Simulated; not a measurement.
Surface dipole of H on the unreconstructed (110) surface of bcc Ta against coverage, at the site 'hollow Ta-Ta-Ta', the lowest in the largest cell among the sites where it stayed whole and in place in three cells or more (slabs this thin don't tell apart sites within some 0.05 eV). Each cell holds one H; the change of the work function counts from the clean slab in the same cell, the adsorption energy from ½ H2(g) (no zero-point or thermal terms).

Calculation: PBE (plane waves to 420 eV, PAW).

Slabs of 4 planes (6.8 Å), the lower half held, dipole-corrected, Fermi-Dirac smearing 0.1 eV, no spin-orbit coupling.

| area an adsorbate A (Å²) | k-mesh | Δφ (eV) | E_ads (eV) | height (Å) | moment of the cell (μB) |
|---|---|---|---|---|---|
| 31.2 | 5x5 | -0.13 | -0.97 | 1.07 | no spin |
| 15.6 | 5x10 | -0.22 | -0.96 | 1.04 | no spin |
| 7.8 | 10x10 | -0.44 | -0.96 | 1.04 | no spin |

Task: Work out the dipole that each adsorbate adds along the outward normal, from the Helmholtz relation, and say how it changes with coverage.

Result: A sheet of dipoles p at n = 1/A per area shifts the vacuum level, Δφ = −e n p/ε₀, so p = −ε₀ A Δφ/e with ε₀ = 0.005526 e/(V·Å) and 1 e·Å = 4.803 D. A = 31.2 Å²: p = 0.022 e·Å = 0.11 D. A = 15.6 Å²: p = 0.019 e·Å = 0.09 D. A = 7.8 Å²: p = 0.019 e·Å = 0.09 D. The dipole points out of the surface at the lowest coverage (positive end outward, lowering the work function) and keeps 85 % of that size in the densest layer. This drop is small: it hangs on some hundredths of an eV in Δφ at the lowest coverage, so the dipole is nearly constant.

Topping's model of dipoles that weaken each other is not fitted: it wants three cells n × n with a clear dipole that keeps its sign and shrinks with coverage.

Binding. From the thinnest to the densest layer E_ads moves by 0.01 eV: the two ends are alike. The k-meshes are equally dense in all three cells, but the slabs are thin, which leaves some hundredths of an eV open.
